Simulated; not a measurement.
The parent structure is KNbO$_{3}$ in the cubic perovskite structure (space group Pm-3m, No. 221).

```xyz
5
Lattice="4.0266 0.0000 0.0000 0.0000 4.0266 0.0000 0.0000 0.0000 4.0266" Properties=species:S:1:pos:R:3 pbc="T T T"
K      0.0000     0.0000     0.0000
Nb     2.0133     2.0133     2.0133
O      0.0000     2.0133     2.0133
O      2.0133     2.0133     0.0000
O      2.0133     0.0000     2.0133
```

Cartesian axes are those of the cell as printed.

The values are results of PBE (PAW, without spin-orbit coupling), earlier PAW set, not measurements.

One thing is altered: every lattice vector is shortened by 1.17 %; the atoms relax in the strained cell.

Predict the stress tensor and what it implies for the stiffness.

Stress of the strained cell less that of the base (GPa, compression positive):
```
   6.71    0.00    0.00
   0.00    6.71    0.00
   0.00    0.00    6.71
```

Then B = −ΔP/(ΔV/V₀) with ΔV/V₀ = -0.0347 gives secant stiffness values (nonlinear terms included at this strain): B ≈ 194 GPa.

As a check, the harmonic strain energy −½ V₀ Δσ:ε is 9.6 meV/atom; the computed energy rise is 9.2 meV/atom.

Stability against distortions was not tested. Many cubic perovskites are stable only at high temperature; tilts and polar distortions were not tested. This is not the structure that KNbO3 has at room temperature and ambient pressure.
